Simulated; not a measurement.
A calculation on LaF₃ (P6₃/mmc, No. 194; start mp-8354; another space group than a measured phase of this formula) returned lattice constant a 4.198 Å, lattice parameter c 7.385 Å, equilibrium volume per atom 14.09 Å³/atom, formation enthalpy -4.117 eV/atom.

Task: Which level of theory produced these numbers?
(A) PBE-D4
(B) PBE
(C) PBEsol
(D) PBE-D3(BJ)

Result: B, PBE

The others give: PBE-D3(BJ) 4.174 Å, 7.347 Å, 13.86 Å³/atom, -4.167 eV/atom; PBE-D4 4.176 Å, 7.348 Å, 13.87 Å³/atom, -4.192 eV/atom; PBEsol 4.129 Å, 7.287 Å, 13.45 Å³/atom, -4.148 eV/atom.

Unless a cell is named, each level is at its own relaxed cell (PBE 14.09, PBE-D3(BJ) 13.86, PBE-D4 13.87, PBEsol 13.45 Å³/atom).

Caveats: the relaxation could not lower the start's symmetry, so the cell can be a saddle point above a distorted one (PBE-D3(BJ), PBE-D4, PBEsol, PBE). The program's density-functional and Hartree–Fock values are scalar-relativistic unless marked +SOC, with PAW data made under PBE. A second code gives formation enthalpies about 0.08 eV per F atom lower, which is as large as the differences between these levels, so the cell is the safer guide to the level.

A start named mp-… is a Materials Project structure, which can be a computed phase never made.
